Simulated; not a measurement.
wurtzite BN (P6_3mc), hydrostatic pressure: does the functional matter?

```
BN
1.0
    2.54101     0.00000     0.00000
   -1.27050     2.20058     0.00000
    0.00000     0.00000     4.20329
B N
2 2
Direct
  0.33333   0.66667   0.00027
  0.66667   0.33333   0.50027
  0.33333   0.66667   0.37473
  0.66667   0.33333   0.87473
```

The cells are shared (cell and atoms relaxed with PBEsol, then loaded; tension negative); 2 levels.

| Level | gap at -18.00 GPa (eV) | gap unloaded (eV) | gap at 18.00 GPa (eV) |
|---|---|---|---|
| PBE | 5.292 | 5.192 | 5.094 |
| r2SCAN | 5.827 | 5.737 | 5.655 |

### Question
Which carries over between levels, the gap or its change?

### Answer
Changes against zero load: PBE 0.100 and -0.098 eV; r2SCAN 0.090 and -0.082 eV. The unloaded gaps spread over 0.545 eV and the shifts over 0.016 eV, so the levels agree better on the shift. Adding the shifts of PBE to the unloaded gap of r2SCAN gives 5.837 and 5.639 eV, against 5.827 and 5.655 eV computed.

 Gaps are resolved to about 0.01 eV; the mean electron masses of the levels agree within half at each load. Every relaxation keeps the wurtzite phase, so a transition, a distortion that breaks the symmetry or fracture can't show. Wurtzite isn't the common bulk form of this compound.
